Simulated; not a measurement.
N interstitial started as a split pair with N in zinc-blende BN (start: split with N; 64-site cell, 2×2×2 shifted sampling). Calculation: PBE, PAW (plane waves to 420 eV). Total energies of the localised charge states, counted from that of charge +1, and their image corrections (point charge with alignment); the host's valence-band maximum lies at 11.049 eV on the cells' energy zero and its gap is 4.46 eV.

```csv
charge,moment (μB),E − E(first) (eV),correction (eV)
+1,2.0,0.000,0.605
0,1.0,12.695,0.000
−1,not spin-polarised,26.242,0.123
```

Problem. Derive the transition levels above the valence-band maximum and say which of them are thermodynamic.

Solution. A level is the Fermi energy at which two charges have equal formation energy: ε(q/q′) = [E(q′) + corr(q′) − E(q) − corr(q)] / (q − q′) − E_VBM.
ε(+1/0) = [(12.695 + 0.000) − (0.000 + 0.605)] / 1 − 11.049 = 1.04 eV
ε(0/−1) = [(26.242 + 0.123) − (12.695 + 0.000)] / 1 − 11.049 = 2.62 eV
Thermodynamic levels at least 0.1 eV inside the gap: (+1/0) at 1.04 eV; (0/−1) at 2.62 eV. They hold to tenths of an eV in this cell. Only the charges listed were compared. At charge +3 the carrier sat in host band states, shallow at most. At charge +2 the carrier sat in host band states, shallow at most. The geometries come from one start. Flagged in the runs: a doubtful potential alignment.
